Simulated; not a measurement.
Tetragonal perovskite PbTiO3, relaxed (plane waves) with several semilocal functionals. Each gives its own volume and its own bulk modulus:

| level | V0 (Å³/atom) | bulk modulus (GPa) | ln V0 | ln B0 |
|---|---|---|---|---|
| LDA | 12.049 | 88.82 | 2.4890 | 4.4866 |
| PBEsol-D3(BJ) | 12.073 | 105.1 | 2.4910 | 4.6549 |
| r²SCAN | 13.243 | 41.67 | 2.5835 | 3.7298 |
| PBE-D4 | 13.338 | 38.55 | 2.5906 | 3.6520 |
| rVV10 | 13.633 | 37.51 | 2.6125 | 3.6246 |

Question: Fit a straight line to ln B0 against ln V0. What does it predict for r²SCAN+rVV10, whose volume is 12.652 Å³/atom?

Answer: With x = ln V0 and y = ln B0: means 2.55332 and 4.02958; Σ(Δx Δy) = -0.1155, Σ(Δx²) = 0.01382, so the slope is -8.36. At x = 2.5378 the line gives y = 4.02958 + (-8.36) × (2.5378 − 2.55332) = 4.1593, or 64.03 GPa. The run with r²SCAN+rVV10 gives 57.93 GPa, -9.5 % from the line. The rows used scatter about it by up to 11.0 %, while the largest value lies 180 % above the smallest.

The program's density-functional and Hartree–Fock values are scalar-relativistic unless marked +SOC, with PAW data made under PBE.

The program is a first-principles code.
